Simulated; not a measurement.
Hypothetical P6_3/mmc GeS2: element substitutions

Base system: GeS2 in the 2H-MoS2 type structure (space group P6_3/mmc, No. 194; a hypothetical phase, not in the database extracts checked; layered, stacked along the Cartesian z axis).

```xyz
6
Lattice="3.4270 0.0000 0.0000 -1.7135 2.9679 0.0000 0.0000 0.0000 10.6220" Properties=species:S:1:pos:R:3 pbc="T T T"
Ge     0.0000     1.9786     2.6555
Ge     1.7135     0.9893     7.9665
S      0.0000     1.9786     6.4362
S      1.7135     0.9893     1.1251
S      1.7135     0.9893     4.1859
S      0.0000     1.9786     9.4969
```

Each row replaces one element on all its sites; cell and atoms are relaxed.

The values are results of Kohn–Sham DFT with the PBE-D3(BJ) functional, run with PAW and 420 eV plane waves, no spin-orbit coupling, not measurements.

Question: Only one of these has a band gap. Which?
A) Ge → Re
B) S → I
C) S → Se

Answer: B, S → I. Computed: S → Se: zero; S → I: 1.43 eV; Ge → Re: zero

With I present, leaving out spin-orbit coupling can change the band edges. Stability against distortions was not tested. As relaxed here, GeSe2, GeI2 and ReS2 are hypothetical phases, not in the database extracts checked. All final runs are without spin polarisation. ReS2 kept the space group P6_3/mmc on relaxing, though its cell became markedly narrower in the plane and longer along z. Real ReS2 has a distorted layered structure and is a semiconductor, so the zero gap holds only for the undistorted cell. ReS2 has a high density of states at the Fermi level and may be magnetic at this level.
